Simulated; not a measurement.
A computed series for BN: response to strain

Consider BN (space group P6_3/mmc, No. 194; a = 2.506 Å, c = 6.615 Å; layered, stacked along the Cartesian z axis).

Strains are applied to the cell and any free atomic positions relax.

Method: DFT with PBE-D3(BJ), PAW potentials and a 420 eV plane-wave cutoff, no spin-orbit coupling.

Candidates:
(a) isotropic strain −0.60 %
(b) isotropic strain −1.80 %
(c) isotropic strain −3.00 %
(d) isotropic strain −2.40 %
(e) isotropic strain −1.20 %

Notes on the quantities. energy relative to the base: free energy F.

Q: Order them by energy relative to the base, highest first.

A: (c) isotropic strain −3.00 % (+60 meV/atom), (d) isotropic strain −2.40 % (+38 meV/atom), (b) isotropic strain −1.80 % (+21 meV/atom), (e) isotropic strain −1.20 % (+9.1 meV/atom), (a) isotropic strain −0.60 % (+2.2 meV/atom)

Whether these cells are dynamically stable was not tested.
